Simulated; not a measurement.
For SiS₂ (Ibam, No. 72), PBE (plane waves, PAW) gives:

| Property | Result |
|---|---|
| volume per atom | 33.10 Å³/atom |
| bulk modulus | 1.00 GPa |
| cohesive energy | 4.24 eV/atom |
| band gap | 3.09 eV |
| enthalpy of formation | -0.682 eV/atom |

**Question.** What does r²SCAN (PAW) give for the same quantities?

**Answer.** 
- equilibrium volume per atom: 26.55 Å³/atom (drops by 20 %)
- bulk modulus: 5.82 GPa (grows by 480 %)
- cohesive energy: 4.28 eV/atom (increases by 0.04 eV/atom)
- band gap: 3.30 eV (rises by 0.21 eV)
- formation enthalpy: -0.759 eV/atom (moves by -0.077 eV/atom)

Changes are worked out from the printed values.

Unless a cell is named, each level is at its own relaxed cell (PBE 32.82, r²SCAN 26.53 Å³/atom).

Density-functional gaps are differences of (generalised) Kohn–Sham levels.

Caveats: SiS₂ consists of chains held together largely by dispersion, which PBE lacks and no correction was added for, so PBE's cell is far larger than the published one and its bulk modulus reflects very weakly bound chains. The program's density-functional and Hartree–Fock values are scalar-relativistic unless marked +SOC, with PAW data made under PBE.
